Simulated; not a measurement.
## Ca, response to strain

Take Ca in the fcc (Cu type) structure (space group Fm-3m, No. 225; relaxed with 0.1 eV smearing) as the base.

```
CELL_PARAMETERS angstrom
      0.00000     2.72790     2.72790
      2.72790     0.00000     2.72790
      2.72790     2.72790     0.00000
ATOMIC_POSITIONS crystal
  Ca 0.00000 0.00000 0.00000
```

Cartesian axes are those of the cell as printed.

Strains are applied to the cell and any free atomic positions relax.

Calculations: PBEsol (PAW; 420 eV plane waves; spin-orbit coupling left out).

Notes on the quantities. pressure: mean of the normal stresses, compression positive; energy relative to the base: free energy F.

```csv
change,pressure,energy relative to the base,volume per atom
base,0.0 GPa,0 meV/atom,40.60 Å³
uniaxial strain ε_zz = −3.00 %,0.6 GPa,+2.7 meV/atom,39.38 Å³
uniaxial strain ε_zz = −2.50 %,0.5 GPa,+1.9 meV/atom,39.58 Å³
uniaxial strain ε_zz = −1.00 %,0.2 GPa,+0.3 meV/atom,40.19 Å³
uniaxial strain ε_zz = −0.50 %,0.1 GPa,+0.1 meV/atom,40.40 Å³
uniaxial strain ε_zz = +0.50 %,-0.1 GPa,+0.1 meV/atom,40.80 Å³
uniaxial strain ε_zz = +1.00 %,-0.2 GPa,+0.3 meV/atom,41.00 Å³
uniaxial strain ε_zz = +1.50 %,-0.3 GPa,+0.6 meV/atom,41.21 Å³
uniaxial strain ε_zz = +2.50 %,-0.4 GPa,+1.8 meV/atom,41.61 Å³
uniaxial strain ε_zz = +3.00 %,-0.5 GPa,+2.5 meV/atom,41.82 Å³
```

Whether these cells are dynamically stable was not tested.
